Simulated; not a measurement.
The reference is Ca in the fcc (Cu type) structure (space group Fm-3m, No. 225; a = 5.5265 Å; relaxed with 0.1 eV smearing). Axes: x, y, z lie along the cube axes.

Level of theory: PBE/PAW, no spin-orbit coupling.

Before the change:

The pressure is 0.0 GPa.

It is then changed as follows: biaxial strain +2.50 %, plane normal [111], relaxed out of plane (Cartesian); in-plane vectors clamped, the third vector and the atoms free.

### Question
Predict the new pressure.

### Answer
The pressure (mean of the normal stresses, compression positive) goes from zero to -0.6 GPa.

### Question
What does the calculation give for the out-of-plane strain after the change?

### Answer
The out-of-plane strain amounts to -0.95 %.

Whether these cells are dynamically stable was not tested.
